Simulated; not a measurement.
Given:

```yaml
crystal:
  lattice:
    - [0.00000, 2.17817, 2.13460]
    - [2.17817, 0.00000, 2.13460]
    - [2.17817, 2.17817, 0.00000]
  atoms:
    - { symbol: Si, position: [0.00000, 0.00000, 0.00000] }
    - { symbol: C, position: [0.25000, 0.25000, 0.25000] }
```

No spin polarisation.

Level of theory: plane-wave PAW DFT at the r2SCAN level (unnamed code 500 eV), without spin-orbit coupling. Γ-centred 13×13×13 mesh, Fermi–Dirac width 0.05 eV.

Estimate the smallest direct gap.

5.05 eV.

Predict the electron mass.

0.61 mₑ along k, 0.23 mₑ across.

Estimate the gap character.

Indirect, Γ → M (the cubic X point on the strained axis). The electron masses above are those at M.

The cells carry an imposed strain or load. Masses are band curvatures over ±0.01 Å⁻¹ around the edge. Along k means along the line from Γ to the band edge. Whether these cells are dynamically stable was not tested. The cell was made from SiC in the zinc blende structure (space group F-43m, No. 216) by this change: uniaxial strain ε_zz = −2.00 %.
